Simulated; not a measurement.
## Effect of x(Se) = 0.75, 8 atoms, Amm2 on MgTe

Take MgTe in the zinc blende structure (space group F-43m, No. 216; a = 6.438 Å) as the base.

The other end (x = 1) is MgSe in the zinc blende structure (space group F-43m, No. 216; a model cell, its experimental status unchecked): 26.16 Å³/atom, gap 2.52 eV; this end may not be an ambient phase.

One thing is altered: Se replaces 75.0 % of the Te, ordered in a cell of 8 atoms (starting symmetry Amm2) and fully relaxed.

Calculations: plane-wave PAW DFT at the PBEsol level (unnamed code 420 eV), spin-orbit coupling left out, earlier PAW set. Settings: 8×5×5 k-points, 0.05 eV Fermi–Dirac smearing, for the changed cell.

The volume per atom drops by 5.52 Å³ (33.36 Å³ → 27.84 Å³) and the density falls by 0.34 g/cm³, from 3.78 g/cm³ to 3.44 g/cm³. The band gap falls by 0.595 eV, from 2.35 eV to 1.75 eV and the gap character (in this cell's own zone, which can be folded) is still direct at Γ. The electron mass goes from 0.16 mₑ (at Γ) to 0.19 mₑ along a, 0.19 mₑ along b, 0.18 mₑ along c (at Γ) and the valence-band top at Γ (three highest levels, from the VBM) goes from 0.00, 0.00, 0.00 eV to 0.00, -0.30, -0.33 eV. The mixing energy amounts to +17 meV/atom (against an end that may be hypothetical) and the deviation of the volume from the linear (Vegard-type) interpolation amounts to -0.4 %. The bowing parameter b of this ordering, from Eg = [1−x] Eg[0] + x Eg[1] − b x [1−x], is 3.9 eV and the mean first-shell distances is Te–Mg 2.731 Å (end compound 2.788 Å), Se–Mg 2.592 Å (end compound 2.571 Å).

Final structure:

```
Mg4TeSe3
1.0
    4.28922     0.00000     0.00000
    0.00000     4.29117     6.05030
    0.00000    -4.29117     6.05030
Mg Te Se
4 1 3
Direct
  0.00000   0.01237   0.01237
  0.50000   0.00663   0.48243
  0.50000   0.48243   0.00663
  0.00000   0.49875   0.49875
  0.50000   0.87380   0.87380
  0.00000   0.87249   0.37791
  0.00000   0.37791   0.87249
  0.50000   0.37562   0.37562
```

Cost of the whole job for the changed cell (relaxation, final SCF and bands): about 5 core-minutes (a rough figure).

These are small ordered cells, not random alloys; other orderings at the same x differ. With Te present, leaving out spin-orbit coupling can change the band edges. Effective masses come from finite differences of ±0.01 Å⁻¹. No phonon test of stability was made. This is not the structure that MgSe has at room temperature and ambient pressure. k-point labels follow each cell's own Brillouin zone.
